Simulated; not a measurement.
# Sn: response to strain

The parent structure is Sn in the diamond structure (space group Fd-3m, No. 227).

```cif
data_Sn2
_chemical_formula_sum 'Sn2'
_space_group_name_H-M_alt 'P 1'
_space_group_IT_number 1
_cell_length_a 4.64320
_cell_length_b 4.64320
_cell_length_c 4.64320
_cell_angle_alpha 60.000
_cell_angle_beta 60.000
_cell_angle_gamma 60.000
loop_
_space_group_symop_operation_xyz
  'x, y, z'
loop_
_atom_site_label
_atom_site_type_symbol
_atom_site_fract_x
_atom_site_fract_y
_atom_site_fract_z
_atom_site_occupancy
Sn1 Sn 0.00000 0.00000 0.00000 1
Sn2 Sn 0.25000 0.25000 0.25000 1
```

Strains are applied to the cell and any free atomic positions relax.

Level of theory: r2SCAN (plane waves to 500 eV, PAW, no spin-orbit coupling).

Computed cases, in order: isotropic strain −3.00 %; isotropic strain −2.50 %; isotropic strain −2.00 %; isotropic strain −1.50 %; isotropic strain −1.00 %; isotropic strain −0.50 %; the unstrained base.

### Question
Between which two neighbouring cases does the band gap open or close?

### Answer
Between isotropic strain −3.00 % (0.06 eV) and isotropic strain −2.50 % (zero). The whole series: isotropic strain −3.00 %: 0.06 eV; isotropic strain −2.50 %: zero; isotropic strain −2.00 %: zero; isotropic strain −1.50 %: zero; isotropic strain −1.00 %: zero; isotropic strain −0.50 %: zero; the unstrained base: zero.

Whether these cells are dynamically stable was not tested. The zero gap of unstrained Sn in the diamond structure (grey tin) is real: it is a zero-gap semimetal. The strain at which the gap opens depends on the functional, and spin-orbit coupling, left out here, raises the top of the valence band and so moves the opening to stronger compression.

The program is a code for electronic structure.
